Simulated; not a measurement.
Consider this model of molten Hf18O39Al2. The frame is taken from the liquid, at a set temperature of 3300 K (mean kinetic temperature of the stretch 3455 K), run with the CHGNet potential and a short-range wall. O atoms were pushed apart under 1.9 Å during the dynamics, to hinder bonds among them. The volume is set by the preparation, not predicted. It is a model cell: composition and starting density were chosen by hand, and all elements were melted together. The stretch lasted under a few ps.

```
CELL_PARAMETERS angstrom
      9.10442     0.00000     0.00000
      0.00000     9.10442     0.00000
      0.00000     0.00000     9.10442
ATOMIC_POSITIONS crystal
  Hf 0.74571 0.66770 0.87345
  Hf 0.92667 0.21781 0.54778
  Hf 0.21332 0.04834 0.57593
  Hf 0.91941 0.04539 0.14028
  Hf 0.57829 0.98090 0.84976
  Hf 0.97065 0.38520 0.89373
  Hf 0.08546 0.59875 0.57929
  Hf 0.69210 0.45306 0.41658
  Hf 0.27128 0.47806 0.03282
  Hf 0.64140 0.28962 0.03433
  Hf 0.40546 0.35589 0.69211
  Hf 0.31537 0.02928 0.11162
  Hf 0.20553 0.79573 0.88914
  Hf 0.82714 0.83685 0.48512
  Hf 0.52228 0.63010 0.14399
  Hf 0.43819 0.68490 0.58557
  Hf 0.18283 0.69692 0.28714
  Hf 0.50774 0.02071 0.39630
  O  0.29743 0.68733 0.07749
  O  0.73198 0.95367 0.29244
  O  0.97105 0.71488 0.38504
  O  0.26837 0.02105 0.35445
  O  0.23550 0.34112 0.84270
  O  0.11267 0.92039 0.11832
  O  0.81328 0.85281 0.92535
  O  0.54212 0.46901 0.59296
  O  0.57780 0.73303 0.77201
  O  0.66210 0.66212 0.46969
  O  0.01166 0.41337 0.66551
  O  0.70758 0.93963 0.63894
  O  0.12318 0.50931 0.31697
  O  0.45195 0.88184 0.54311
  O  0.46093 0.49849 0.97888
  O  0.37058 0.04709 0.69261
  O  0.25833 0.28645 0.15084
  O  0.37792 0.89854 0.90667
  O  0.72942 0.63203 0.11080
  O  0.18713 0.27268 0.52680
  O  0.95169 0.23317 0.28861
  O  0.29117 0.61536 0.76465
  O  0.46565 0.88375 0.18863
  O  0.45309 0.21525 0.42896
  O  0.10283 0.86720 0.69603
  O  0.00044 0.01881 0.54661
  O  0.72996 0.43698 0.88239
  O  0.93789 0.24354 0.04137
  O  0.92194 0.14806 0.76428
  O  0.71209 0.07725 0.02766
  O  0.49533 0.13986 0.10742
  O  0.70243 0.26202 0.50251
  O  0.40562 0.58877 0.31358
  O  0.88328 0.71450 0.67738
  O  0.63308 0.42588 0.21945
  O  0.06852 0.56034 0.96432
  O  0.22529 0.74986 0.49720
  O  0.54569 0.19862 0.82402
  O  0.28985 0.47835 0.54670
  Al 0.90275 0.94222 0.72741
  Al 0.27198 0.35539 0.39527
```

The numbers are results of PBE, scalar-relativistic without spin-orbit coupling (plane waves to 420 eV, PAW), not measurements. Sampling: the zone centre alone; Fermi-Dirac width 0.1 eV; no spin polarisation.

Q: What static pressure (without the ions' kinetic part) does the frame have on this sampling and cutoff?

A: 6.35 GPa

Q: What forces act on the atoms?

A: 
```csv
atom,Fx,Fy,Fz
Hf1,0.56,-3.75,0.28
Hf2,-1.14,3.60,-1.51
Hf3,0.94,-0.74,-4.22
Hf4,-3.63,2.96,1.99
Hf5,1.16,2.27,-0.96
Hf6,-0.55,-2.47,-2.51
Hf7,0.12,0.90,0.70
Hf8,-0.78,0.01,0.94
Hf9,-6.21,-7.55,-0.70
Hf10,0.06,-1.44,-1.12
Hf11,-2.35,-5.15,2.58
Hf12,1.69,1.96,3.34
Hf13,-2.34,-3.85,-1.15
Hf14,-3.96,-1.39,-4.83
Hf15,1.77,3.49,0.87
Hf16,0.48,-4.03,-0.34
Hf17,1.47,4.26,-0.90
Hf18,1.74,-1.20,-3.63
O19,-1.30,1.90,0.74
O20,1.98,0.02,2.40
O21,1.01,-0.30,0.43
O22,0.75,-0.49,-0.87
O23,-0.42,0.54,1.15
O24,-1.16,-0.63,-1.75
O25,2.26,4.12,-0.87
O26,2.52,1.66,-0.32
O27,-1.69,0.72,0.47
O28,1.02,2.60,-0.45
O29,-2.40,0.05,-0.58
O30,1.51,1.95,1.69
O31,0.25,-3.52,1.08
O32,0.98,0.97,-1.30
O33,5.68,-1.08,-1.33
O34,2.30,2.22,3.45
O35,0.04,0.86,1.36
O36,0.71,1.72,1.76
O37,0.66,2.09,-2.45
O38,-4.06,-6.66,2.98
O39,-0.81,-2.99,2.87
O40,-1.02,2.78,0.58
O41,-0.54,-0.80,0.87
O42,-1.97,3.67,0.82
O43,0.79,-0.56,4.51
O44,-4.74,-2.23,-2.67
O45,3.00,-0.39,-0.23
O46,-0.31,-0.18,-0.89
O47,-0.02,-0.85,-0.35
O48,2.32,-0.38,-1.08
O49,-1.54,1.55,0.28
O50,3.83,-1.07,1.16
O51,-1.32,-0.56,1.96
O52,0.74,-0.60,0.09
O53,-1.21,-1.67,-0.95
O54,-0.88,1.89,0.08
O55,0.93,-0.45,-1.06
O56,0.47,1.08,0.50
O57,0.03,3.13,-0.29
Al58,0.71,1.21,3.26
Al59,1.88,0.81,-5.90
```
(forces in eV/Å)
